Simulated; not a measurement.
Starting structure for the (320) surface of diamond in its 1x1 cell, relaxed from an ideal cut (the real face may reconstruct), outermost plane spacing 0.25 Å in the ideal cut, from a spin-polarised start.

```
CELL_PARAMETERS angstrom
      3.57155     0.00000     0.00000
     -1.78577     6.43870     0.00000
      0.00000     0.00000    27.50000
ATOMIC_POSITIONS crystal
  C  0.19231 0.38462 0.29288
  C  0.03846 0.57692 0.30189
  C  0.38462 0.76923 0.31089
  C  0.23077 0.96154 0.31990
  C  0.57692 0.15385 0.32890
  C  0.42308 0.34615 0.33791
  C  0.76923 0.53846 0.34691
  C  0.61538 0.73077 0.35592
  C  0.96154 0.92308 0.36492
  C  0.80769 0.11538 0.37393
  C  0.15385 0.30769 0.38293
  C  0.00000 0.50000 0.39194
  C  0.34615 0.69231 0.40094
  C  0.19231 0.88462 0.40995
  C  0.53846 0.07692 0.41895
  C  0.38462 0.26923 0.42796
  C  0.73077 0.46154 0.43696
  C  0.57692 0.65385 0.44597
  C  0.92308 0.84615 0.45497
  C  0.76923 0.03846 0.46398
  C  0.11538 0.23077 0.47298
  C  0.96154 0.42308 0.48199
  C  0.30769 0.61538 0.49099
  C  0.15385 0.80769 0.50000
  C  0.50000 0.00000 0.50901
  C  0.34615 0.19231 0.51801
  C  0.69231 0.38462 0.52702
  C  0.53846 0.57692 0.53602
  C  0.88462 0.76923 0.54503
  C  0.73077 0.96154 0.55403
  C  0.07692 0.15385 0.56304
  C  0.92308 0.34615 0.57204
  C  0.26923 0.53846 0.58105
  C  0.11538 0.73077 0.59005
  C  0.46154 0.92308 0.59906
  C  0.30769 0.11538 0.60806
  C  0.65385 0.30769 0.61707
  C  0.50000 0.50000 0.62607
  C  0.84615 0.69231 0.63508
  C  0.69231 0.88462 0.64408
  C  0.03846 0.07692 0.65309
  C  0.88462 0.26923 0.66209
  C  0.23077 0.46154 0.67110
  C  0.07692 0.65385 0.68010
  C  0.42308 0.84615 0.68911
  C  0.26923 0.03846 0.69811
  C  0.61538 0.23077 0.70712
```

Calculation: PBE (plane waves to 420 eV, PAW).

Model: 47-atom slab, 11.4 Å thick at the start, 7x4x1 mesh, Fermi-Dirac 0.025 eV, dipole correction, all atoms relaxed; start symmetry kept, larger cells not searched; spin-polarised from one start with parallel moments (other orders not tried), no spin-orbit, no U.

Which atoms move most when this structure relaxes, how far, and what energy is gained?

the energy falls by 4.98 eV. The run ends with a moment of 0.0 μB a cell. Moves over a fifth of the largest (Å, atoms counted from 1):

```
atom     Δx     Δy     Δz
----  -----  -----  -----
C1    -0.33  -0.18   0.31
C47   -0.33   0.18  -0.31
C2     0.06  -0.15   0.19
C46    0.06   0.15  -0.19
C4     0.19  -0.04   0.04
C44    0.19   0.04  -0.04
C3    -0.10  -0.06   0.10
C45   -0.10   0.06  -0.10
C5     0.10   0.08   0.02
C43    0.10  -0.08  -0.02
```

Path of the relaxation:

| step | E − E_final (eV) | largest force component (eV/Å) |
|---|---|---|
| 1 | 4.978 | 4.690 |
| 2 | 1.568 | 2.344 |
| 3 | 0.298 | 2.455 |
| 5 | 0.021 | 0.259 |
| 6 | 0.009 | 0.157 |
| 7 | 0.003 | 0.105 |
| 8 | 0.000 | 0.023 |
| 9 | 0.000 | 0.010 |
